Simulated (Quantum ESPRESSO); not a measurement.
Checking a run of Quantum ESPRESSO on Ta₅Al₃ (P6_3/mcm, 16 atoms in the cell). The aim is a self-consistent single point with DFT, LDA (PW92), plane waves, PseudoDojo standard norm-conserving (LDA) pseudopotentials.

Cell that was meant: a = 7.8190 Å, b = 7.8190 Å, c = 5.2340 Å, α = 90.00°, β = 90.00°, γ = 120.00°.

Part of the input:

```fortran
    celldm(3) = 0.6694040091
    nat = 16
    ntyp = 2
    ecutwfc = 30
    occupations = 'smearing'
    smearing = 'marzari-vanderbilt'
    degauss = 0.0036749
```

Output, abridged:

```
     G-vector sticks info
     --------------------
     sticks:   dense  smooth     PW     G-vecs:    dense   smooth      PW
   [... lines left out ...]
        k(    3) = (   0.0000000   0.3849002   0.0000000), wk =   0.4444444
        k(    4) = (   0.0000000   0.3849002   0.4979554), wk =   0.8888889
        k(    5) = (   0.3333333   0.5773503   0.0000000), wk =   0.1481481
        k(    6) = (   0.3333333   0.5773503   0.4979554), wk =   0.2962963

     Dense  grid:    41483 G-vectors     FFT dimensions: (  54,  54,  36)

     Initial potential from superposition of free atoms

     starting charge     147.9794, renormalised to     148.0000
     Self-consistent Calculation

     iteration #  1     ecut=    30.00 Ry     beta= 0.70

---- Real-time Memory Report at c_bands before calling an iterative solver
           153 MiB given to the printing process from OS
           109 MiB allocation reported by mallinfo(arena+hblkhd)
------------------

     total energy              =   -1329.63819412 Ry
     estimated scf accuracy    <       2.02775516 Ry

     iteration #  2     ecut=    30.00 Ry     beta= 0.70

---- Real-time Memory Report at c_bands before calling an iterative solver
   [... lines left out ...]

---- Real-time Memory Report at c_bands before calling an iterative solver
           194 MiB given to the printing process from OS
           132 MiB allocation reported by mallinfo(arena+hblkhd)
------------------

     total energy              =   -1331.00153784 Ry
     estimated scf accuracy    <          5.9E-10 Ry

     iteration # 14     ecut=    30.00 Ry     beta= 0.70

---- Real-time Memory Report at c_bands before calling an iterative solver
           194 MiB given to the printing process from OS
           132 MiB allocation reported by mallinfo(arena+hblkhd)
------------------
     End of self-consistent calculation

     the Fermi energy is    14.3520 ev

!    total energy              =   -1331.00153784 Ry
     estimated scf accuracy    <          1.9E-11 Ry
     smearing contrib. (-TS)   =      -0.00045300 Ry
     internal energy E=F+TS    =   -1331.00108483 Ry

     convergence has been achieved in  14 iterations

     Forces acting on atoms (cartesian axes, Ry/au):

     atom    1 type  1   force =     0.00000000    0.00000000    0.00000000
     atom    2 type  1   force =    -0.00000000   -0.00000000    0.00000000
     atom    3 type  1   force =     0.00000000   -0.00000000    0.00000000
     atom    4 type  1   force =    -0.00000000    0.00000000    0.00000000
   [... lines left out ...]

     Total force =     0.016033     Total SCF correction =     0.000011

          total   stress  (Ry/bohr**3)                   (kbar)     P=     -303.13
  -0.00203205   0.00000000  -0.00000000         -298.92        0.00       -0.00
   0.00000000  -0.00203205   0.00000000            0.00     -298.92        0.00
   0.00000000  -0.00000000  -0.00211784            0.00       -0.00     -311.55

   JOB DONE.
```

Problem. Is anything amiss in this input, and did it matter?

Solution. The run is not sound. The fault is an energy in the wrong unit. A bare number is read in the key's own unit, and eV, Ry (13.6 eV) and Ha (27.2 eV) lie far apart, so the setting ends up far from the one that was meant. To fix it, convert the value to the unit that the key expects. The run converged in 14 iterations without an error; against the sound input the free energy goes up by 618 meV/atom, the pressure goes from -9.95 to -30.31 GPa and the largest force stays at 0.157 eV/Å.

An input that runs soundly differs in these lines (not the only fix; some lines may just follow from the change or write a value another way):
```diff
-    ecutwfc = 30
+    ecutwfc = 60
```

With that input, the run converged in 14 iterations: free energy E − TS -18119.0809 eV; Fermi level (on the code's own zero) 14.35 eV; pressure -9.95 GPa; largest force (vector length) 0.157 eV/Å (DFT, LDA (PW92), plane waves, PseudoDojo standard norm-conserving (LDA) pseudopotentials).

On the sound input: the starting cell comes from a database of computed structures (which also holds hypothetical and non-ambient phases and stackings), without a prior relaxation at this level. Spin polarisation is off. With a pressure of about -10 GPa the cell is away from its equilibrium volume at this level. Without a gap this mesh is coarse (it stands for a supercell whose shortest vector is 16 Å).
